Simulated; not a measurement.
# Response to strain in TlBr

Take TlBr in the CsCl type structure (space group Pm-3m, No. 221; a = 4.0532 Å) as the base. Axes: x, y, z lie along the cube axes.

Strains are applied to the cell and any free atomic positions relax; under biaxial strain the out-of-plane vector relaxes too.

Calculations: Kohn–Sham DFT with the PBE functional, run with PAW and 420 eV plane waves, spin-orbit coupling left out.

Notes on the quantities. energy relative to the base: free energy F.

| biaxial strain, plane normal [111], relaxed out of plane (%) | energy relative to the base (meV/atom) |
|---|---|
| -2.5 | 2.7 |
| -2.08 | 1.9 |
| -1.67 | 1.3 |
| -1.25 | 0.7 |
| -0.83 | ? |
| -0.42 | 0.1 |
| 0 | 0.0 |

Question: Fit ΔE = Aε² + Bε³ (ε in %) to the rows shown and predict the withheld row.

Answer: Least squares on the printed values gives A = 0.499 and B = 0.027 meV/atom (largest residual 0.0 meV/atom); this predicts 0.3 meV/atom, and the run gives 0.3 meV/atom, in agreement.

No phonon test of stability was made.
